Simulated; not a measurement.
## (Si)n/(AlP)m (110) superlattices, zinc blende type

Atoms and period relaxed at a fixed in-plane lattice; gaps on the mesh and listed points. Materials are held in the type named, stable or not.

Calculation: PBE (plane waves to 420 eV, PAW). Scalar-relativistic, without spin–orbit coupling; PBE gaps are too small against experiment.

| n/m | in-plane lattice | period (Å) | PBE gap (eV) |
|---|---|---|---|
| (1) 1/9 | Si | 19.56 | 1.20 |
| (2) 2/8 | Si | 19.55 | 0.97 |
| (3) 4/14 | Si | 35.14 | 0.81 |
| (4) 5/7 | Si | 23.41 | 0.76 |
| (5) 6/2 | Si | 15.55 | 0.75 |
| (6) 7/11 | Si | 35.09 | 0.74 |
| (7) 10/10 | Si | 38.93 | 0.73 |
| (8) 11/7 | Si | 34.99 | 0.69 |
| (9) 11/9 | Si | 38.91 | 0.71 |
| (10) 15/1 | Si | 30.99 | 0.63 |
| (11) 15/5 | Si | 38.82 | 0.68 |
| (12) 7/7 | Si +2 % | 26.98 | 0.79 |
| (13) 7/7 | Si -1 % | 27.42 | 0.56 |
| (14) 7/7 | Si -3 % | 27.80 | 0.10 |
